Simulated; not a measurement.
## A computed series for PbO: response to strain

Consider PbO (space group P4/nmm, No. 129; a = 4.0342 Å, c = 4.9937 Å; layered, stacked along the Cartesian z axis).

Strains are applied to the cell and any free atomic positions relax.

Level of theory: PBE-D3(BJ), scalar-relativistic without spin-orbit coupling.

Notes on the quantities. pressure: mean of the normal stresses, compression positive; band gap: an upper bound: an edge found on the path is not a true extremum; the base alone.

```tsv
variant	pressure	band gap	largest internal atomic displacement
base	0.01 GPa	1.27 eV	–
isotropic strain −3.00 %	4.41 GPa	0.75 eV	0.069 Å
isotropic strain −2.40 %	3.35 GPa	0.86 eV	0.056 Å
isotropic strain −1.80 %	2.39 GPa	0.97 eV	0.042 Å
isotropic strain −1.20 %	1.51 GPa	1.07 eV	0.028 Å
isotropic strain −0.60 %	0.73 GPa	1.17 eV	0.014 Å
```

Spin-orbit coupling, missing from the scalar runs, can matter with Pb. Stability against distortions was not tested. The program warned that a D3 coordination switch lies within reach, so dispersion energies are less smooth here.
